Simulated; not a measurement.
The reference is WSe₂ (space group Fm-3m, No. 225; a = 6.168 Å; ferromagnetic; a hypothetical phase, not in the database extracts checked).

Now apply this change: full substitution Se → Br, then cell and atoms are relaxed.

Levels (PAW): PBEsol (420 eV, scalar-relativistic without spin-orbit coupling); r2SCAN (500 eV, no spin-orbit coupling); HSE06 (420 eV, scalar-relativistic without spin-orbit coupling).

One geometry, relaxed with PBEsol, under each level:

```tsv
level	band gap	lowest conduction level above the VBM at special points	electron mass	pressure
PBEsol	0.59 eV	L 0.65 eV; X 0.72 eV; U 0.82 eV; K 0.82 eV	0.76 mₑ along k, 1.2 mₑ across (off the special points)	-0.01 GPa
r2SCAN	1.12 eV	L 1.21 eV; X 1.32 eV; U 1.36 eV; K 1.36 eV	0.76 mₑ along k, 1.4 mₑ across (off the special points)	6.08 GPa
HSE06	1.94 eV	L 2.11 eV; X 2.20 eV; U 2.21 eV; Γ 3.26 eV	–	–
```

All three levels treat WBr2 as non-magnetic (no spin polarisation), unlike the ferromagnetic reference. Magnetic states were not ruled out. Single points use the geometry relaxed with PBEsol. Their cutoffs differ, which shifts pressures a little. HSE06 was sampled on its mesh, a few special points and the semilocal edge points, so its gap is an upper bound. Spin-orbit coupling, missing from the scalar runs, can matter with W. Masses are band curvatures over ±0.01 Å⁻¹ around the edge. Along k means along the line from Γ to the band edge. No phonon test of stability was made. As relaxed here, WBr2 is a hypothetical phase, not in the database extracts checked.
